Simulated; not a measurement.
# How the lattice parameter a of InAs (Fm-3m, No. 225, 2 atoms in the cell; start mp-21391; a measured phase of this formula has another space group) moves with the method

No measured value is used here.

```csv
level (code),value (Å)
LDA,5.601
PBE,5.751
PBE-D3(BJ),5.671
r²SCAN,5.685
r²SCAN-D4,5.659
```

LDA, PBE, PBE-D3(BJ), r²SCAN, r²SCAN-D4: the relaxation could not lower the start's symmetry, so the cell can be a saddle point above a distorted one. Cutoffs and k meshes differ between the levels. The program's density-functional and Hartree–Fock values are scalar-relativistic unless marked +SOC, with PAW data made under PBE.

A start named mp-… is a Materials Project structure, which need not be a measured phase.

The program is a first-principles code.
